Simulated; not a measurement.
A bare Pd wire along [111], 13 atoms a period, stretched and compressed along its axis from its relaxed period of 6.349 Å, atoms relaxed at each length.

Method: PBE (plane waves to 420 eV, PAW). Mesh 1×1×10. No spin polarisation, so a magnetic state wasn't tested. Isolated but for its images some 11 Å away. An idealised model, cut from the bulk lattice. Only distortions within the start's symmetry and period were free. Buckling under compression is shut out by symmetry and the short period. Energies are free energies at a Fermi–Dirac width of 0.05 eV, from the unstrained cell.

| strain (%) | energy (meV a period) | axial force (nN) |
|---|---|---|
| -3.0 | ___ | ___ |
| -1.5 | ___ | ___ |
| 0.0 | 0 | -0.02 |
| +1.5 | +17 | +0.60 |
| +3.0 | +72 | +1.21 |
| +6.0 | +282 | +2.30 |

Fill in the missing entries.


- -1.5, energy (meV a period): +20
- -1.5, axial force (nN): -0.65
- -3.0, energy (meV a period): +76
- -3.0, axial force (nN): -1.25
